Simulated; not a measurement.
Defect migration in CaS (Fm-3m): interstitial Cu, charge state +1. The step: Cu moves alone to another site; the atom moves 2.85 Å along (0.50, 0.00, 0.00) of the unit cell; the moving atom starts with neighbours 4 Ca at 2.75; 4 S at 2.36 Å and ends with 4 Ca at 2.75; 4 S at 2.36 Å. A PBE band (plane-wave PAW, the Γ point alone, 64 host sites, 44 SCF runs with any check of the saddle's order, static, no finite-size correction) gives a forward barrier of 0.92 eV. The program found a first-order saddle point. The charge state is imposed; whether it is stable for some Fermi level was not computed. Sites that were not tried may lie lower.

Single points at the band's start and saddle point can refine it. Rough cost of one point, in units of the band's mean SCF on the same machine:

```
Level                                             Cost of one point
------------------------------------------------  -----------------
PBE, a 2×2×2 k-point mesh shifted by half a step            about 8
r2SCAN at 500 eV, the Γ point alone                         about 3
```

Task: Which of these move the barrier by more than 0.1 eV, and how far does each move it?

Result: Not one does. PBE, a 2×2×2 k-point mesh shifted by half a step: +0.02 eV; r2SCAN at 500 eV, the Γ point alone: +0.05 eV. Each functional is compared with PBE at the same k-points.

The program is an electronic-structure code.
